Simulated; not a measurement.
Structures of equal composition on the (100) surface of silicon: 2 pairs of surface atoms bonded, Ge on all surface atoms, H on every dangling bond; 2 pairs of surface atoms bonded, Ge on all atoms bonded under the surface atoms, H on every dangling bond. The slabs share one bottom face, and each structure is named by its start. These are constructed structures in small cells; real faces may alloy, dewet or reconstruct in larger ones, and not all known structures of the face are among them. Slabs of about 16 Å, Fermi-Dirac smearing of 0.025 eV. Bottom of the slabs: surface atoms bonded in pairs as on the top but without Ge, H on every dangling bond, free. Relaxed from the named starts with such symmetry as they have, on meshes of like density; energies extrapolated to zero smearing; spin only where a row says so; no spin-orbit coupling, no U. Brackets mark spin-polarised runs, whose order is one that fits the cell. Where a second, spin-polarised start was run, the lower counts.

All values below come from PBE (plane waves to 420 eV, PAW).

Problem. Put the candidates in order of energy per 1x1 cell, lowest first, for PBE.

Solution. 2 pairs of surface atoms bonded, Ge on all atoms bonded under the surface atoms, H on every dangling bond (0.000 eV, gap 0.95 eV on the mesh), 2 pairs of surface atoms bonded, Ge on all surface atoms, H on every dangling bond (0.085 eV, gap 0.95 eV on the mesh)
